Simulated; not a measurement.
Start from CdTe in the zinc blende structure (space group F-43m, No. 216; a = 6.489 Å).

Levels (PAW): PBEsol (420 eV, no spin-orbit coupling); HSE06 (420 eV, no SOC).

Its gap is 0.65 eV with PBEsol and 1.62 eV with HSE06.

The change: every Cd is replaced by Zn, then cell and atoms are relaxed.

With PBEsol the gap becomes 1.24 eV.

Problem. If the HSE06 correction stayed the same, what would the HSE06 gap be, and what does the HSE06 run give?

Solution. A rigid correction of +0.97 eV gives 2.21 eV. The HSE06 run gives 2.37 eV, so the correction itself changes by +0.16 eV.

Single points use the geometry relaxed with PBEsol. Spin-orbit coupling, missing from the scalar runs, can matter with Te. Stability against distortions was not tested.
